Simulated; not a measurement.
**A computed series for LiI: point defects**

The parent structure is a 16-atom supercell of LiI in the rock salt structure (space group Fm-3m, No. 225; a = 5.903 Å) at its relaxed geometry.

One neutral defect a cell, atoms relaxed at fixed cell.

Method: PBEsol, no spin-orbit coupling.

| variant | largest displacement of a host atom from its site in the perfect cell | pressure |
|---|---|---|
| perfect supercell | – | 0.0 GPa |
| Li on a I site (antisite) | … | -0.1 GPa |
| Li interstitial (started 2.31 Å from the nearest host atom), symmetric start | 0.30 Å | 1.4 GPa |
| B on a Li site, symmetric start | 0.05 Å | -0.5 GPa |

Question: Complete the table.

Answer: 
- Li on a I site (antisite), largest displacement of a host atom from its site in the perfect cell: 0.85 Å

LiI itself is non-magnetic; the defect cells were run with spin. In so small a cell the defect repeats every few ångströms: this is an ordered compound, not a dilute defect. The mesh was chosen for an insulator and is coarse for the gapless case. Defects with a symmetric start kept the site's symmetry and may sit on a saddle; the others started slightly shaken. Starting moments died away, wholly or in part, for Li on a I site (antisite), Li interstitial (started 2.31 Å from the nearest host atom) and B on a Li site; another magnetic solution may exist.
